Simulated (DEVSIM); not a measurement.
Structure: Ti/Ta2O5/SiO2/n-Si capacitor, at 250 K.

Layer 1 from the left is Ta2O5, thickness (nm) 15.0. Layer 2 from the left is SiO2, thickness (nm) 0.600. Layer 3 from the left is Si, thickness (nm) 7700, Nd (cm⁻³) 5.6e15.

Metal gate on the left, work function 4.33 eV. Fixed charge at the semiconductor interface -3.8e11 cm⁻² (in units of +e); interface traps 3e11 cm⁻² eV⁻¹, uniform in energy, neutral level at 0.5 of the gap above the valence band.

This is a model device: material constants are rounded textbook-type values typed into the input, and sizes, dopings and lifetimes were drawn at random. Values at 300 K; Nc and Nv go as T^1.5, mobilities as T to minus their exponent, the gap by Varshni's rule with the affinity fixed.

Ta2O5: gap (eV) 4.4, affinity (eV) 3.3, permittivity 24. SiO2: gap (eV) 9, affinity (eV) 0.9, permittivity 3.9. Si: gap (eV) 1.124, affinity (eV) 4.05, permittivity 11.7, Nc (cm⁻³) 2.86e19, Nv (cm⁻³) 3.1e19, Varshni α (eV/K) 0.000473, Varshni β (K) 636.

Model (solved in DEVSIM): 1D Poisson equation in equilibrium, Boltzmann statistics, complete ionisation; no quantum confinement or tunnelling. Metal contacts follow the ideal Schottky-Mott rule: no Fermi-level pinning, no interface dipoles.

Task: What does the simulation give for the threshold voltage (band bending 2φF), the minimum of the low-frequency capacitance, the flat-band voltage?

Result: threshold voltage (band bending 2φF) -0.67 V; minimum of the low-frequency capacitance 0.0705 μF/cm²; flat-band voltage 0.17 V.
